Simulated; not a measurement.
Substrate model: beta-cristobalite SiO2(111) with single silanols, 2x2 cell, lowest Si atoms H-capped and held; cell 10.3 x 10.3 Å at 60°; in-plane lattice constant set by hand; about 7 Å thick over the host's atoms, 24 atoms held. The numbers are results of PBE-D3(BJ) (plane waves to 420 eV, PAW), not measurements. Sampling: 1x1x1 k points. The slab states were run without spin polarisation. A thicker slab, a larger cell or a denser mesh can move such energies by a tenth of an eV or more. Energies are static: no zero-point or thermal part. Each state was relaxed from one prepared geometry.

One GaCl3 a cell is brought to beta-cristobalite SiO2(111) with single silanols. Relaxed result near the molecule:

| atom | x (Å) | y (Å) | z (Å) |
|---|---|---|---|
| H(49) | 5.340 | 8.237 | 9.730 |
| O(50) | 7.717 | 4.156 | 9.204 |
| H(51) | 7.184 | 3.408 | 9.538 |
| H(53) | 12.171 | 4.350 | 9.842 |
| H(55) | 9.391 | 8.328 | 9.595 |
| Ga(a0) | 8.166 | 5.294 | 10.841 |
| Cl(a1) | 6.924 | 4.213 | 12.212 |
| Cl(a2) | 7.483 | 7.288 | 10.245 |
| Cl(a3) | 10.305 | 5.235 | 11.079 |

Q: What is the adsorption energy against the free GaCl3 and the slab before, and how much of it is dispersion?

A: -1.24 eV (negative: bound); the D3 term gives -0.45 eV of it. Bonds to the surface: O(50)-Ga(a0) 2.04 Å.

Here GaCl3 is the monomer. The cristobalite slab is an idealised model of a hydroxylated silica surface, not a relaxed bulk phase.
